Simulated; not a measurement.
Start of a relaxation of (GaP)6/(GaAs)4 zinc blende (110) superlattice on GaP:

```
CELL_PARAMETERS angstrom
      3.89389     0.00000     0.00000
      0.00000     5.50491     0.00000
      0.00000     0.00000    20.04611
ATOMIC_POSITIONS crystal
  Ga 0.00000 0.00000 0.00000
  P  0.50000 0.25000 0.00000
  Ga 0.50000 0.50000 0.09712
  P  0.00000 0.75000 0.09712
  Ga 0.00000 0.00000 0.19425
  P  0.50000 0.25000 0.19425
  Ga 0.50000 0.50000 0.29137
  P  0.00000 0.75000 0.29137
  Ga 0.00000 0.00000 0.38849
  P  0.50000 0.25000 0.38849
  Ga 0.50000 0.50000 0.48562
  P  0.00000 0.75000 0.48562
  Ga 0.00000 0.00000 0.58634
  As 0.50000 0.25000 0.58634
  Ga 0.50000 0.50000 0.69065
  As 0.00000 0.75000 0.69065
  Ga 0.00000 0.00000 0.79497
  As 0.50000 0.25000 0.79497
  Ga 0.50000 0.50000 0.89928
  As 0.00000 0.75000 0.89928
```

These are PBE (plane waves to 420 eV, PAW) values and carry that method's errors. Scalar-relativistic, without spin–orbit coupling. Its k-point mesh 8×6×2, Fermi–Dirac width 0.01 eV.

Held fixed: cell quantities a, b, angles; free forces relaxed under 0.02 eV/Å.

### Question
What does it relax into, and how much energy is released?

### Answer
The energy falls by 0.123 eV, and the end has space group Pmn2_1, which the start had and the run cannot lower.

```
CELL_PARAMETERS angstrom
      3.89389     0.00000     0.00000
      0.00000     5.50491     0.00000
      0.00000     0.00000    19.99945
ATOMIC_POSITIONS crystal
  Ga 0.00000 0.00485 0.00066
  P  0.50000 0.25143 0.99966
  Ga 0.50000 0.50368 0.09657
  P  0.00000 0.75245 0.09720
  Ga 0.00000 0.00308 0.19440
  P  0.50000 0.25294 0.19389
  Ga 0.50000 0.50308 0.29122
  P  0.00000 0.75294 0.29173
  Ga 0.00000 0.00368 0.38905
  P  0.50000 0.25245 0.38842
  Ga 0.50000 0.50485 0.48496
  P  0.00000 0.75143 0.48596
  Ga 0.00000 0.98854 0.58530
  As 0.50000 0.25195 0.58688
  Ga 0.50000 0.48961 0.69127
  As 0.00000 0.75146 0.69010
  Ga 0.00000 0.98961 0.79435
  As 0.50000 0.25146 0.79552
  Ga 0.50000 0.48854 0.90032
  As 0.00000 0.75195 0.89874
```
